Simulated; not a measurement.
## Effect of tensor shear ε_xz = +0.22 % on MnO

Consider MnO in the rock salt structure (space group Fm-3m, No. 225; a = 4.4388 Å; ferromagnetic; relaxed with 0.1 eV smearing). Axes: x, y, z lie along the cube axes.

One thing is altered: a pure shear with ε_xz = ε_zx = 0.0022, atoms relaxed at fixed cell.

All numbers come from PBE (PAW; 420 eV plane waves; no spin-orbit coupling). Γ-centred 22×22×22 mesh, Fermi–Dirac width 0.1 eV.

- Volume per atom = 10.93 Å³ (base 10.93 Å³)
- Space group = Immm (No. 71) (base Fm-3m (No. 225))
- Shortest interatomic distance = 2.219 Å (base 2.219 Å)
- Energy relative to the base (free energy F) = 0.0 meV/atom
- Band gap = zero (base zero)
- Magnetic state = ferromagnetic (base ferromagnetic)
- Stress (xx, yy, zz, yz, xz, xy; compression positive) = (0.0, 0.0, 0.0, 0.0, -0.3, 0.0) GPa

Final structure:

```yaml
crystal:
  lattice:
    - [0.00488, 2.21939, 2.21939]
    - [2.22427, 0.00000, 2.22427]
    - [2.21939, 2.21939, 0.00488]
  atoms:
    - { symbol: O, position: [0.00000, 0.00000, 0.00000] }
    - { symbol: Mn, position: [0.50000, 0.50000, 0.50000] }
```

No symmetry-breaking start was tried, so stability is untested. No Hubbard U is applied, and the spin state is the run's own (MnO ferromagnetic); the real compound may be an antiferromagnetic insulator.
